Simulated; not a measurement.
Base system: ZrSe₂ in the CdI2 type structure (space group P-3m1, No. 164; a = 3.735 Å, c = 6.032 Å; layered, stacked along the Cartesian z axis). Axes: x lies along a and z along c of the hexagonal cell.

All numbers come from PBE-D3(BJ), scalar-relativistic without spin-orbit coupling.

Before the change:

```
Property              Result
-------------------  -------
Band gap                zero
Gap character         absent
Smallest direct gap  0.95 eV
```

Now apply this change: the cell is stretched by 1.50 % along z with no lateral relaxation; the atoms relax in the strained cell.

Question: What does the calculation give for the band gap after the change?

Answer: The band gap becomes 0.12 eV (base: zero).

Question: What happens to the gap character?

Answer: The gap character goes from absent to indirect, Γ → L.

Question: What happens to the smallest direct gap?

Answer: The smallest direct gap grows by 0.10 eV to 1.05 eV.

Question: How does this affect the largest internal atomic displacement?

Answer: The largest internal atomic displacement amounts to 0.020 Å.

Question: What happens to the energy relative to the base?

Answer: The energy goes up by 0.8 meV/atom.

Stability against distortions was not tested. All final runs are without spin polarisation. Gaps under 0.05 eV, about the width of the smearing, are given as zero. The zero or small gap of ZrSe2 can change with the level of theory.
